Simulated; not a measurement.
## What biaxial strain +3.38 %, plane normal [001], relaxed out of plane does to Te

Start from Te (space group P3_121, No. 152; a = 4.624 Å, c = 5.904 Å; made of chains). Axes: x lies along a and z along c of the hexagonal cell.

The change: biaxial strain +3.38 %, plane normal [001], relaxed out of plane (Cartesian); in-plane vectors clamped, the third vector and the atoms free.

Method: r2SCAN, PAW, 500 eV (no spin-orbit coupling), earlier PAW set. Γ-centred 8×8×6 mesh, Fermi–Dirac width 0.05 eV.

```tsv
quantity	base	changed	shift
volume per atom	36.44 Å³	38.26 Å³	+1.82 Å³
space group	P3_121 (No. 152)	P3_121 (No. 152)	–
shortest interatomic distance	282.7 pm	280.8 pm	-1.9 pm
pressure (mean of the normal stresses, compression positive)	0.00 GPa	-0.29 GPa	-0.29 GPa
band gap	0.54 eV	0.80 eV	+0.26 eV
smallest direct gap	0.59 eV	0.91 eV	+0.314 eV
width of the top valence band	2.26 eV	1.91 eV	-0.35 eV
electron mass (principal values)	0.088, 0.11, 0.11 mₑ (at H)	0.11, 0.18, 0.18 mₑ (at H)	–
out-of-plane strain	–	-1.75 %	–
ratio −ε⊥/ε∥	–	0.52	–
mean in-plane stress (compression positive)	–	-0.4 GPa	–
```

Cost of the whole job for the changed cell (relaxation, final SCF and bands): roughly 3.0 core-minutes.

Spin-orbit coupling, missing from the scalar runs, can matter with Te. Masses are band curvatures over ±0.01 Å⁻¹ around the edge. No phonon test of stability was made. No dispersion term is included, though the crystal is made of layers, chains or molecules, so its spacings can come out too wide.
